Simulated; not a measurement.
**K2S: band gap against strain**

K2S (antifluorite, Fm-3m, 34.624 Å³/atom at rest) under an equal strain ε in the (001) plane with the normal axis free, as in a coherent film. PBE in a plane-wave DFT program (PAW, default set), 420 eV, 8×8×8 Γ-centred mesh, Fermi-Dirac smearing 0.05 eV; ions are relaxed within the symmetry of each cell. Gaps are the smallest over the k-mesh and a band path, without spin-orbit coupling; in all rows the valence edge lies at about 0.8 Å⁻¹ from Γ and the conduction edge at Γ.

Here s stands for strain and Eg for gap.

```
strain (%)  gap (eV)
----------  --------
0.00            2.32
0.50            2.30
1.00            2.28
1.50            2.25
3.00               ?
```

Q: Fit Eg against s with a straight line, and predict the withheld value at s = 3.00.

A: Means: s 0.75000, Eg 2.287. About the means, the sum of products is -0.057500 and the sum of squares of s is 1.2500; the slope is their ratio. Least squares gives Eg = 2.322 - 0.0460·s. Residuals (row less fit): -0.002, 0.001, 0.004, -0.003; standard error 0.004 (degrees of freedom: 2). Over these rows the gap moves by -4.6 ± 0.3 eV per unit strain. At the withheld row, Eg = 2.322 - 0.0460 × 3.0 = 2.184 eV. The calculation gives 2.18 eV, which the fit meets to the printed digits. The row lies outside the fitted rows, so this is an extrapolation. The fitted rows scatter only by rounding.

Rows are the converged runs of the series near zero and its far end; series whose fitted rows scatter by over a few per cent of the range, as at a crossing or softening among them, aren't shown in this form. Most that stay on the fit to the last digits aren't either.
